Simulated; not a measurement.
A 192-atom cell of Ga on the Zn site in wurtzite ZnO, charge +1, off equilibrium (a step of a relaxation). Computed with PBE, PAW (plane waves to 420 eV). Γ-point k-points, no spin polarisation. The relaxation began from host sites, with small random moves. Other starts of this defect can end lower.

```
192
Lattice="13.118 0.000 0.000 0.000 11.360 0.000 0.000 0.000 15.881" Properties=species:S:1:pos:R:3 pbc="T T T"
Ga    -0.004     1.921     5.287
Zn     0.040     3.786     2.621
Zn     1.609     0.952     2.669
Zn     1.623     4.756     5.264
O      0.001     1.913     2.039
O     -0.021     3.757     4.679
O      1.599     0.986     4.630
O      1.640     4.738     2.008
Zn     0.005     1.889    10.594
Zn     0.031     3.797     7.926
Zn     1.616     0.970     7.908
Zn     1.637     4.729    10.585
O      0.037     1.883     7.253
O     -0.003     3.785     9.942
O      1.630     0.950     9.938
O      1.651     4.723     7.264
Zn     0.007     1.893    15.867
Zn     0.004     3.793    13.237
Zn     1.641     0.941    13.230
Zn     1.640     4.735    15.870
O     -0.005     1.891    12.603
O     -0.003     3.791    15.244
O      1.644     0.947    15.244
O      1.638     4.736    12.597
Zn     0.003     7.581     5.290
Zn     0.002     9.460     2.619
Zn     1.648     6.635     2.629
Zn     1.598    10.396     5.286
O      0.002     7.577     1.999
O     -0.004     9.495     4.664
O      1.641     6.627     4.637
O      1.638    10.420     2.010
Zn    -0.002     7.574    10.591
Zn     0.002     9.473     7.937
Zn     1.637     6.629     7.935
Zn     1.644    10.419    10.578
O      0.005     7.572     7.289
O     -0.004     9.466     9.943
O      1.641     6.623     9.943
O      1.610    10.402     7.290
Zn    -0.002     7.569    15.870
Zn     0.005     9.468    13.227
Zn     1.645     6.626    13.232
Zn     1.641    10.408    15.879
O      0.000     7.580    12.590
O      0.004     9.468    15.235
O      1.644     6.626    15.239
O      1.640    10.414    12.594
Zn     3.274     1.876     5.260
Zn     3.293     3.785     2.637
Zn     4.916     0.944     2.639
Zn     4.921     4.730     5.286
O      3.278     1.894     2.002
O      3.291     3.761     4.634
O      4.912     0.941     4.639
O      4.918     4.735     1.993
Zn     3.286     1.890    10.581
Zn     3.291     3.793     7.937
Zn     4.916     0.950     7.926
Zn     4.925     4.730    10.579
O      3.293     1.867     7.287
O      3.272     3.785     9.934
O      4.921     0.951     9.936
O      4.916     4.734     7.291
Zn     3.276     1.890    15.880
Zn     3.277     3.789    13.233
Zn     4.922     0.949    13.230
Zn     4.924     4.731    15.875
O      3.281     1.894    12.589
O      3.274     3.786    15.239
O      4.915     0.950    15.230
O      4.918     4.732    12.580
Zn     3.284     7.577     5.279
Zn     3.280     9.474     2.635
Zn     4.915     6.631     2.635
Zn     4.927    10.412     5.282
O      3.280     7.575     1.992
O      3.272     9.476     4.642
O      4.920     6.628     4.642
O      4.917    10.419     1.996
Zn     3.285     7.570    10.581
Zn     3.280     9.464     7.936
Zn     4.924     6.626     7.936
Zn     4.915    10.415    10.576
O      3.275     7.576     7.293
O      3.281     9.473     9.936
O      4.914     6.627     9.940
O      4.924    10.413     7.291
Zn     3.286     7.579    15.869
Zn     3.281     9.471    13.219
Zn     4.915     6.627    13.229
Zn     4.915    10.416    15.870
O      3.276     7.580    12.587
O      3.276     9.469    15.239
O      4.919     6.631    15.230
O      4.914    10.418    12.583
Zn     6.562     1.889     5.282
Zn     6.560     3.796     2.637
Zn     8.189     0.937     2.638
Zn     8.197     4.741     5.287
O      6.558     1.893     1.993
O      6.558     3.780     4.641
O      8.202     0.947     4.640
O      8.192     4.734     1.994
Zn     6.562     1.891    10.574
Zn     6.567     3.788     7.930
Zn     8.194     0.941     7.941
Zn     8.195     4.737    10.582
O      6.563     1.895     7.290
O      6.556     3.791     9.936
O      8.200     0.943     9.937
O      8.204     4.730     7.286
Zn     6.558     1.891    15.878
Zn     6.558     3.785    13.218
Zn     8.194     0.945    13.224
Zn     8.194     4.730    15.866
O      6.557     1.897    12.584
O      6.556     3.790    15.228
O      8.200     0.946    15.233
O      8.200     4.738    12.584
Zn     6.555     7.570     5.288
Zn     6.557     9.464     2.627
Zn     8.196     6.636     2.635
Zn     8.192    10.412     5.278
O      6.554     7.575     1.996
O      6.563     9.463     4.645
O      8.205     6.629     4.639
O      8.195    10.418     1.999
Zn     6.561     7.571    10.584
Zn     6.556     9.466     7.932
Zn     8.200     6.634     7.933
Zn     8.197    10.412    10.587
O      6.563     7.569     7.287
O      6.558     9.466     9.940
O      8.202     6.625     9.933
O      8.199    10.415     7.288
Zn     6.562     7.570    15.864
Zn     6.561     9.471    13.229
Zn     8.193     6.620    13.226
Zn     8.200    10.412    15.865
O      6.561     7.570    12.581
O      6.554     9.469    15.231
O      8.200     6.633    15.231
O      8.204    10.415    12.586
Zn     9.807     1.917     5.289
Zn     9.832     3.791     2.617
Zn    11.474     0.983     2.611
Zn    11.436     4.744     5.255
O      9.840     1.893     2.001
O      9.864     3.783     4.663
O     11.501     0.995     4.669
O     11.478     4.730     2.009
Zn     9.840     1.896    10.581
Zn     9.852     3.792     7.931
Zn    11.453     0.947     7.977
Zn    11.475     4.729    10.577
O      9.864     1.915     7.274
O      9.834     3.783     9.938
O     11.486     0.951     9.931
O     11.461     4.706     7.298
Zn     9.826     1.894    15.874
Zn     9.846     3.786    13.229
Zn    11.480     0.952    13.239
Zn    11.482     4.736    15.872
O      9.841     1.895    12.596
O      9.835     3.792    15.236
O     11.476     0.946    15.243
O     11.481     4.734    12.593
Zn     9.834     7.574     5.285
Zn     9.843     9.467     2.630
Zn    11.471     6.632     2.636
Zn    11.460    10.381     5.308
O      9.833     7.575     1.995
O      9.842     9.475     4.642
O     11.483     6.618     4.642
O     11.476    10.414     1.999
Zn     9.838     7.569    10.586
Zn     9.838     9.470     7.932
Zn    11.483     6.630     7.935
Zn    11.481    10.408    10.580
O      9.840     7.577     7.285
O      9.844     9.472     9.938
O     11.477     6.622     9.940
O     11.489    10.409     7.319
Zn     9.831     7.570    15.870
Zn     9.841     9.463    13.224
Zn    11.474     6.628    13.224
Zn    11.473    10.408    15.878
O      9.838     7.579    12.584
O      9.842     9.468    15.233
O     11.480     6.630    15.235
O     11.476    10.421    12.591
```

### Question
Which atoms (counted from 1) feel the largest forces, and how much energy is released by the end of this relaxation?

### Answer

```json
[
 {"atom": "O13", "Fx": "-0.61", "Fy": "0.24", "Fz": "-1.32", "size (eV/Å)": "1.47"},
 {"atom": "O7", "Fx": "-1.09", "Fy": "0.38", "Fz": "0.88", "size (eV/Å)": "1.45"},
 {"atom": "O151", "Fx": "1.09", "Fy": "0.30", "Fz": "0.32", "size (eV/Å)": "1.17"},
 {"atom": "Zn11", "Fx": "0.83", "Fy": "-0.58", "Fz": "0.56", "size (eV/Å)": "1.16"},
 {"atom": "O6", "Fx": "0.15", "Fy": "-1.03", "Fz": "0.17", "size (eV/Å)": "1.06"},
 {"atom": "Zn3", "Fx": "0.42", "Fy": "-0.13", "Fz": "-0.93", "size (eV/Å)": "1.03"}
]
```
Relaxation lowers the energy by 0.45 eV.
